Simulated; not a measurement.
Band offsets of CdTe less Sn at a (110) junction, both in the zinc blende type on the lattice of Sn strained by -1 %, plain interfaces, from a 7/7 superlattice relaxed at PBE. Every level ran on that geometry; hybrids on coarser meshes.

Levels used, each named beside its values: PBE (plane waves to 420 eV, PAW); HSE06 (plane waves to 420 eV, PAW); HSE06 with spin-orbit coupling (plane waves to 420 eV, PAW). Geometries and values that name no level are of the first. Values not marked SOC have no spin–orbit coupling. Its k-point mesh 7×5×1, Fermi–Dirac width 0.01 eV. HSE06 ran on meshes of its own (4×3×4, 4×3×1); its edges and gaps are taken over the mesh and over extra points off it, mostly where PBE has its edges.

```tsv
level	valence offset (eV)	conduction offset (eV)	alignment
HSE06	-1.11	–	–
HSE06+SOC	-0.97	–	–
```

Task: Why is there no PBE row?

Result: Zinc blende Sn is a zero-gap semimetal, and PBE makes its bands overlap (by 0.23 eV in the unstrained crystal), so band counts don't tell its edges and the PBE line-up can't be trusted. For want of a true gap in Sn, the hybrids' rows give only a valence offset.
